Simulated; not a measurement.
Start of a relaxation of (Ti,Zr)B2 alloy cell Ti9ZrB20 (AlB2 type start), prepared with a machine-learned potential:

```xyz
30
Lattice="0.0000 -5.2683 3.2618 3.0416 5.2683 3.2619 -6.0831 0.0000 3.2618" Properties=species:S:1:pos:R:3 pbc="T T T"
Zr    -4.5623    -2.6341     6.5236
Ti    -1.5443    -2.6351     3.2598
Ti    -3.0296    -0.0192     3.2589
Ti    -3.0287     0.0193     6.5237
Ti    -0.0128    -0.0193     0.0000
Ti    -0.0119     0.0193     3.2647
Ti     0.0001     0.0000     6.5236
Ti    -1.4972     2.6351     3.2638
Ti    -1.5175     2.6319     6.5003
Ti     1.5176     2.6364     3.2851
B      1.5203    -0.8564     4.9384
B     -1.5204    -0.8707     4.8910
B     -3.0204     1.7449     4.9357
B     -3.0596     1.7454     8.1107
B     -0.0201    -3.5219     4.9408
B     -0.0015     1.7604     4.8910
B     -3.0229    -3.5226     4.8468
B     -1.5110    -0.8833     8.1529
B     -4.5635    -0.8644     4.8428
B     -1.5299    -0.8782     1.6348
B     -3.0234     3.5230     4.9365
B     -0.0185    -1.7457     4.9386
B     -1.5116     0.8782     4.8888
B     -1.5202     0.8565     8.1089
B     -4.5611     0.8644     4.9425
B      1.5111     0.8834     4.8944
B     -1.5211     0.8707     1.6326
B      0.0016     3.5080     4.8945
B     -3.0214    -1.7464     4.8446
B     -0.0211    -1.7449     1.5879
```

Computed with PBE (plane waves to 420 eV, PAW). Scalar-relativistic, without spin–orbit coupling; the runs are not spin-polarised. Its k-point mesh 6×5×5, Fermi–Dirac width 0.05 eV.

Held fixed: nothing of the cell; free forces relaxed under 0.03 eV/Å.

What does it relax into, and how much energy is released?

The energy falls by 0.064 eV, and the end has space group P-1.

```xyz
30
Lattice="-0.0004 -5.2781 3.2624 3.0478 5.2788 3.2631 -6.0949 -0.0002 3.2628" Properties=species:S:1:pos:R:3 pbc="T T T"
Zr    -4.5714    -2.6390     6.5254
Ti    -1.5254    -2.6355     3.2552
Ti    -3.0390    -0.0009     3.2563
Ti    -3.0455    -0.0044     6.5270
Ti    -0.0020     0.0046    -0.0015
Ti    -0.0085     0.0012     3.2693
Ti    -0.0001     0.0005     6.5255
Ti    -1.5221     2.6357     3.2704
Ti    -1.5159     2.6408     6.5234
Ti     1.5161     2.6383     3.2652
B      1.5223    -0.8621     4.9288
B     -1.5237    -0.8751     4.8974
B     -3.0313     1.7500     4.9300
B     -3.0634     1.7512     8.1215
B     -0.0174    -3.5273     4.9272
B     -0.0008     1.7610     4.8958
B     -3.0311    -3.5267     4.8589
B     -1.5181    -0.8822     8.1555
B     -4.5718    -0.8667     4.8606
B     -1.5288    -0.8786     1.6252
B     -3.0312     3.5277     4.9300
B     -0.0168    -1.7512     4.9290
B     -1.5187     0.8789     4.9003
B     -1.5225     0.8631     8.1223
B     -4.5706     0.8667     4.9277
B      1.5180     0.8832     4.8956
B     -1.5239     0.8754     1.6281
B      0.0010     3.5181     4.8928
B     -3.0305    -1.7505     4.8607
B     -0.0162    -1.7498     1.5955
```
